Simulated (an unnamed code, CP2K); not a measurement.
# Code comparison for Ba2HfO4 (I4/mmm, 7 atoms in the cell)

Self-consistent single point, at a second geometry (lattice scaled by 0.98). First geometry:

```yaml
crystal:
  lattice:
    - [-2.08030, 2.08030, 6.77790]
    - [2.08030, -2.08030, 6.77790]
    - [2.08030, 2.08030, -6.77790]
  atoms:
    - { symbol: Ba, position: [0.35256, 0.35256, 0.00000] }
    - { symbol: Ba, position: [0.64744, 0.64744, 0.00000] }
    - { symbol: Hf, position: [0.00000, 0.00000, 0.00000] }
    - { symbol: O, position: [0.50000, 0.00000, 0.50000] }
    - { symbol: O, position: [0.00000, 0.50000, 0.50000] }
    - { symbol: O, position: [0.15461, 0.15461, 0.00000] }
    - { symbol: O, position: [0.84539, 0.84539, 0.00000] }
```

Shared settings, as the unnamed code writes them: kpoints.mp_grid.grid = 6 6 6; scf.occupations.method = fixed. Potentials and cutoffs stand in the table.

```
code                                                                         model  ΔF from the first geometry (meV/atom)  pressure (GPa)  largest force (eV/Å)  gap on the mesh (eV)       cutoff
------  --------------------------------------------------------------------------  -------------------------------------  --------------  --------------------  --------------------  -----------
CP2K    PBEsol, GPW, DZVP-MOLOPT-PBE-GTH basis, GTH-PBE potentials (POTENTIAL_UZH)                                   17.1            7.35                 0.413                 3.389  grid 500 Ry
unnamed                                            PBEsol, PAW files made with PBE                                   11.5            5.99                 0.854                 3.263      default
```

Size of the force on each atom (eV/Å): Sizes of forces hide their directions.

| code | Ba1 | Ba2 | Hf3 | O4 | O5 | O6 | O7 |
|---|---|---|---|---|---|---|---|
| CP2K | 0.071 | 0.071 | 0.000 | 0.000 | 0.000 | 0.413 | 0.413 |
| unnamed code | 0.034 | 0.034 | 0.000 | 0.000 | 0.000 | 0.854 | 0.854 |

Gaps are read on the mesh.

On the unnamed code's run: spin-orbit coupling is off.

The spread over the programs that give each value: ΔF from the first geometry within 5.6 meV/atom; pressure within 1.36 GPa; largest force within 0.441 eV/Å; gap on the mesh within 0.126 eV.

CP2K uses small atom-centred bases, whose incompleteness enters pressures, forces and empty levels differently from a plane-wave cutoff. The unnamed code's pressure is given at a fixed set of plane waves, as the other plane-wave codes print theirs; with its correction for the finite basis it is 6.34 GPa (the shift of 0.34 GPa shows how far the cutoff is from converged).

The starting cell comes from a database of computed structures (which also holds hypothetical and non-ambient phases and stackings), without a prior relaxation at this level. For this run, on top of that: lattice scaled by 0.98.

Keys are those of the unnamed code.
